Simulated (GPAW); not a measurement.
A self-consistent single point of CdSiP₂ (I-42d, 8 atoms in the cell) with GPAW

Method of the run: PBE, GPAW PAW datasets PBE (gpaw-data 1.0.1) (plane waves; GPAW).

This input was run:

```python
from ase import Atoms
from ase.units import GPa
from gpaw import GPAW

atoms = Atoms(['Cd', 'Cd', 'Si', 'Si', 'P', 'P', 'P', 'P'],
              cell=[[-2.720932, 2.720932, 5.362123],
                    [2.720932, -2.720932, 5.362123],
                    [2.720932, 2.720932, -5.362123]],
              positions=[[-0.000000, 2.720932, 2.681062],
                         [0.000000, 0.000000, 0.000000],
                         [2.720932, 0.000000, 2.681062],
                         [0.000000, 0.000000, 5.362123],
                         [1.360466, 1.400736, -1.340531],
                         [1.360466, 1.320196, 4.021592],
                         [4.041128, 1.360466, 1.340531],
                         [-1.320196, 1.360466, 6.702654]],
              pbc=True)

calc = GPAW(mode={'name': 'pw', 'ecut': 600},
            xc='PBE',
            kpts={'size': (6, 6, 6), 'gamma': True},
            occupations={'name': 'methfessel-paxton', 'width': 0.272, 'order': 0},
            nbands=-14,
            convergence={'density': 1e-05},
            symmetry={'symmorphic': False, 'tolerance': 0.0005},
            maxiter=100)

atoms.calc = calc

energy = atoms.get_potential_energy()
print('Energy (eV):', round(energy, 6))
forces = atoms.get_forces()
print('Forces (eV/Ang):')
print(forces.round(5))
stress = atoms.get_stress()
print('Stress (GPa, Voigt):', (stress / GPa).round(4))
```

Log, with long lists cut:

```
Input parameters:
  convergence: {density: 1e-05}
  kpts: {gamma: True,
         size: (6, 6, 6)}
  maxiter: 100
  mode: {ecut: 600,
         name: pw}
  nbands: -14
  occupations: {name: methfessel-paxton,
                order: 0,
                width: 0.272}
  symmetry: {symmorphic: False,
             tolerance: 0.0005}
  xc: PBE

species:
  Cd:
    name: Cadmium
    Z: 48.0
    valence: 12
    core: 36
    charge: 0.0
    file: Cd.PBE.gz

    # Using partial waves for Cd as LCAO basis

  Si:
    name: Silicon
    Z: 14.0
    valence: 4
    core: 10
    charge: 0.0
    file: Si.PBE.gz

    # Using partial waves for Si as LCAO basis

  P:
    name: Phosphorus
    Z: 15.0
    valence: 5
    core: 10
    charge: 0.0
    file: P.PBE.gz

    # Using partial waves for P as LCAO basis

Reference energy: -357330.579808  # eV

Spin-paired calculation

Convergence criteria:
 Maximum [total energy] change in last 3 cyles: 0.0005 eV / valence electron
 Maximum integral of absolute [dens]ity change: 1e-05 electrons / valence electron
 Maximum integral of absolute [eigenst]ate change: 4e-08 eV^2 / valence electron
 Maximum number of scf [iter]ations: 100

Symmetries present (total): 8
Symmetries with fractional translations: 4
216 k-points: 6 x 6 x 6 Monkhorst-Pack grid + [1/12,1/12,1/12]
30 k-points in the irreducible part of the Brillouin zone
       k-points in crystal coordinates                weights
   0:     0.00000000    0.00000000    0.00000000          1/216
   1:     0.16666667   -0.16666667    0.00000000          4/216
   2:     0.16666667   -0.16666667    0.16666667          4/216
   [... 7 lines left out ...]
          ...
  29:     0.50000000    0.50000000    0.50000000          1/216

Wave functions: Plane wave expansion
  Cutoff energy: 600.000 eV
  Number of coefficients (min, max): 5267, 5326
  Pulay-stress correction: 0.000000 eV/Ang^3 (de/decut=0.000000)

Occupation numbers: Methfessel-Paxton:
  width: 0.2720  # eV
  order: 0

Eigensolver

Densities:
  Coarse grid: 40*40*40 grid
  Fine grid: 80*80*80 grid
  Total Charge: 0.000000

Density mixing:
  Method: separate
  Backend: pulay
  Linear mixing parameter: 0.05
  old densities: 5
  Damping of long wavelength oscillations: 50

Hamiltonian:
  XC and Coulomb potentials evaluated on a 80*80*80 grid
  External potential:
    NoExternalPotential

XC parameters: PBE with 2 nearest neighbor stencil

Number of atoms: 8
Number of atomic orbitals: 42
Number of bands in calculation: 40
Number of valence electrons: 52
Bands to converge: occupied

Density initialized from atomic densities
  40 bands from LCAO basis set

Atomic positions and initial magnetic moments

Positions:
   0 Cd    -0.000000    2.720932    2.681062    ( 0.0000,  0.0000,  0.0000)
   1 Cd     0.000000    0.000000    0.000000    ( 0.0000,  0.0000,  0.0000)
   2 Si     2.720932    0.000000    2.681062    ( 0.0000,  0.0000,  0.0000)
   3 Si     0.000000    0.000000    5.362123    ( 0.0000,  0.0000,  0.0000)
   4 P      1.360466    1.400736   -1.340531    ( 0.0000,  0.0000,  0.0000)
   5 P      1.360466    1.320196    4.021592    ( 0.0000,  0.0000,  0.0000)
   6 P      4.041128    1.360466    1.340531    ( 0.0000,  0.0000,  0.0000)
   7 P     -1.320196    1.360466    6.702654    ( 0.0000,  0.0000,  0.0000)

Unit cell:
           periodic     x           y           z      points  spacing
  1. axis:    yes   -2.720932    2.720932    5.362123    40     0.1213
  2. axis:    yes    2.720932   -2.720932    5.362123    40     0.1213
  3. axis:    yes    2.720932    2.720932   -5.362123    40     0.0962

  Lengths:   6.599947   6.599947   6.599947
  Angles:  131.305514 131.305514  71.328129

Effective grid spacing dv^(1/3) = 0.1354

     iter     time        total  log10-change:
                         energy   eigst   dens
iter:   1 --:--:--   -35.690224
iter:   2 --:--:--   -35.538289   -1.28  -1.05
iter:   3 --:--:--   -34.558991   -1.18  -1.06
iter:   4 --:--:--   -34.631889   -2.30  -1.41
iter:   5 --:--:--   -34.822793   -1.39  -1.50
iter:   6 --:--:--   -34.486134   -1.86  -1.89
iter:   7 --:--:--   -34.479004   -3.21  -2.05
iter:   8 --:--:--   -34.480831c  -3.25  -2.43
iter:   9 --:--:--   -34.480026c  -3.09  -2.57
iter:  10 --:--:--   -34.475808c  -3.63  -2.78
iter:  11 --:--:--   -34.475640c  -4.75  -3.06
iter:  12 --:--:--   -34.475734c  -5.66  -3.44
iter:  13 --:--:--   -34.475562c  -5.61  -3.47
iter:  14 --:--:--   -34.475535c  -6.42  -3.62
iter:  15 --:--:--   -34.475503c  -6.09  -3.71
iter:  16 --:--:--   -34.475498c  -6.41  -3.81
iter:  17 --:--:--   -34.475499c  -7.88c -3.87
iter:  18 --:--:--   -34.475498c  -7.33  -3.90
iter:  19 --:--:--   -34.475499c  -8.51c -4.55
iter:  20 --:--:--   -34.475499c  -9.11c -4.61
iter:  21 --:--:--   -34.475498c  -8.50c -4.64
iter:  22 --:--:--   -34.475498c  -7.57c -4.71
iter:  23 --:--:--   -34.475498c  -8.64c -4.85
iter:  24 --:--:--   -34.475498c  -9.39c -5.07c

Converged after 24 iterations.

Dipole moment: (-0.537830, 0.537830, 0.000005) |e|*Ang

Energy contributions relative to reference atoms: (reference = -357330.579808)

Kinetic:        +75.642548
Potential:      -64.831435
External:        +0.000000
XC:             -45.411554
Entropy (-ST):   -0.000030
Local:           +0.124958
SIC:             +0.000000
--------------------------
Free energy:    -34.475513
Extrapolated:   -34.475498

Showing only first 2 kpts
 Kpt  Band  Eigenvalues  Occupancy
  0    24      6.04522    1.99966
  0    25      6.16741    1.99680
  0    26      7.34442    0.00151
  0    27      8.02273    0.00000

  1    24      5.45538    2.00000
  1    25      5.95183    1.99995
  1    26      7.80605    0.00000
  1    27      8.49266    0.00000

Fermi level: 6.73435

Gap: 1.177 eV
Transition (v -> c):
  (s=0, k=0, n=25, [0.00, 0.00, 0.00]) -> (s=0, k=0, n=26, [0.00, 0.00, 0.00])
No difference between direct/indirect transitions
Energy (eV): -34.475498

Forces in eV/Ang:
  0 Cd    0.00000    0.00000    0.00000
  1 Cd    0.00000    0.00000    0.00000
  2 Si    0.00000    0.00000    0.00000
  3 Si    0.00000    0.00000    0.00000
  4 P     0.00000    2.60466    0.00000
  5 P    -0.00000   -2.60466   -0.00000
  6 P    -2.60466    0.00000    0.00000
  7 P     2.60466   -0.00000    0.00000

Stress tensor:
    -0.058796    -0.000000    -0.000000
    -0.000000    -0.058796    -0.000000
    -0.000000    -0.000000    -0.051709
Stress (GPa, Voigt): [-9.4202 -9.4202 -8.2846 -0.     -0.     -0.    ]
```

The run converged in 24 iterations. GPAW prints stress with tension positive.

The starting cell was generated: these elements placed on a structure prototype, without a prior relaxation; it need not be a known phase or ordering of this composition. With a pressure of about 9 GPa the cell is away from its equilibrium volume at this level. Forces in this geometry exceed 1 eV/Å. The log's line on a gap gives a spacing of levels on this mesh, which the program prints for metals too.

Cost on one core of a shared machine: roughly 5 min.
